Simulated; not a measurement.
# Bare Ag wire along [100], 9 atoms a period

These are PBE (plane waves to 420 eV, PAW) values and carry that method's errors. Mesh 1×1×16. No spin polarisation. Isolated but for its images some 11 Å away. An idealised model, cut from the bulk lattice. Symmetry and one short period hold its shape; lower forms weren't sought. Values not marked SOC lack spin–orbit coupling. Buckling under compression is shut out by symmetry and the short period.

| Item | Value |
|---|---|
| period along the axis (9 atoms) | 2.827 Å |
| largest distance between nuclei across the axis | 6.86 Å |
| energy over the bulk Ag | +479 meV/atom |
| PBE gap | none (under 0.01 eV) |
| work function (PBE) | 4.30 eV |
| axial stiffness dF/dε | 59 nN |

```xyz
9
Lattice="15.5000 0.0000 0.0000 0.0000 15.5000 0.0000 0.0000 0.0000 2.8269" Properties=species:S:1:pos:R:3 pbc="T T T"
Ag     5.3236     5.3236     0.0000
Ag     5.1397     7.7500     1.4134
Ag     5.3236    10.1764     0.0000
Ag     7.7500     5.1397     1.4134
Ag     7.7500     7.7500     0.0000
Ag     7.7500    10.3603     1.4134
Ag    10.1764     5.3236     0.0000
Ag    10.3603     7.7500     1.4134
Ag    10.1764    10.1764     0.0000
```
